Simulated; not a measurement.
## CaO under a change: uniaxial strain ε_zz = −2.50 %

Take CaO in the rock salt structure (space group Fm-3m, No. 225; a = 4.7671 Å) as the base. Axes: x, y, z lie along the cube axes.

Perturbation: the cell is compressed by 2.50 % along z with no lateral relaxation; the atoms relax in the strained cell.

All numbers come from plane-wave PAW DFT at the PBEsol level (unnamed code 420 eV), no SOC. Settings: 12×12×12 k-points, 0.05 eV Fermi–Dirac smearing.

```json
[
 {"quantity": "volume per atom", "base": "13.54 Å³", "changed": "13.20 Å³", "shift": "-0.34 Å³"},
 {"quantity": "space group", "base": "Fm-3m (No. 225)", "changed": "I4/mmm (No. 139)", "shift": "–"},
 {"quantity": "shortest interatomic distance", "base": "2.384 Å", "changed": "2.324 Å", "shift": "-0.060 Å"},
 {"quantity": "energy relative to the base (free energy F)", "base": "0 meV/atom", "changed": "+6.7 meV/atom", "shift": "+6.7 meV/atom"},
 {"quantity": "pressure (mean of the normal stresses, compression positive)", "base": "0.0 kbar", "changed": "32.7 kbar", "shift": "+32.78 kbar"},
 {"quantity": "band gap", "base": "3.54 eV", "changed": "3.42 eV", "shift": "-0.12 eV"},
 {"quantity": "gap character", "base": "–", "changed": "indirect, Γ → M", "shift": "–"},
 {"quantity": "smallest direct gap", "base": "3.92 eV", "changed": "3.86 eV", "shift": "-0.054 eV"},
 {"quantity": "electron mass", "base": "1.4 mₑ along k, 0.42 mₑ across (at X)", "changed": "1.4 mₑ along k, 0.41 mₑ across (at M)", "shift": "–"},
 {"quantity": "valence-band top at Γ (three highest levels, from the VBM)", "base": "0.00, 0.00, 0.00 eV", "changed": "0.00, -0.08, -0.08 eV", "shift": "–"},
 {"quantity": "stress (xx, yy, zz, yz, xz, xy; compression positive)", "base": "–", "changed": "(1.56, 1.56, 6.70, 0.00, 0.00, 0.00) GPa", "shift": "–"}
]
```

Masses are band curvatures over ±0.01 Å⁻¹ around the edge. Along k means along the line from Γ to the band edge. Stability against distortions was not tested. k-point labels follow each cell's own Brillouin zone.
